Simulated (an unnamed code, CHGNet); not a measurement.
For Al4C3 (R-3m, No. 166), the machine-learned potential CHGNet 0.3.0 (trained on PBE and PBE+U data) gives:

```
Item                            Value
---------------------  --------------
lattice constant a            3.360 Å
lattice parameter c          25.040 Å
enthalpy of formation  -0.139 eV/atom
```

**Question.** What does r²SCAN-D4 in the unnamed code (PAW) give for the same quantities?

**Answer.** 
- lattice constant a: 3.328 Å (shrinks by 1.0 %)
- lattice parameter c: 24.880 Å (drops by 0.6 %)
- formation enthalpy: -0.227 eV/atom (moves by -0.088 eV/atom)

For comparison: formation enthalpy -0.319 eV/atom (measured, 298 K, copied from a table, unchecked, no zero-point or thermal correction; as tabulated in Wang et al. (2021), doi:10.1038/s41598-021-94550-5).

Changes are worked out from the printed values.

Unless a cell is named, each level is at its own relaxed cell (CHGNet 0.3.0 11.65, r²SCAN-D4 11.37 Å³/atom).

The unnamed code's density-functional and Hartree–Fock values are scalar-relativistic unless marked +SOC, with PAW data made under PBE.

The unnamed code is a first-principles code.
